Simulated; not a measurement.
For MgO2H2 (P-3m1, No. 164), PBE-D4 (PAW) gives:

| Quantity | Result |
|---|---|
| lattice constant a | 3.167 Å |
| c axis length | 4.673 Å |

Problem. What does HSE06 (PAW) give for the same quantities?

Solution. 
- lattice constant a: 3.150 Å (drops by 0.5 %)
- lattice parameter c: 4.791 Å (grows by 2.5 %)

Changes are worked out from the printed values.

Unless a cell is named, each level is at its own relaxed cell (PBE-D4 8.12, HSE06 8.23 Å³/atom).

Caveats: a distance lies near a switch of the dispersion term, which can move the cell (PBE-D4). The program's density-functional and Hartree–Fock values are scalar-relativistic unless marked +SOC, with PAW data made under PBE.
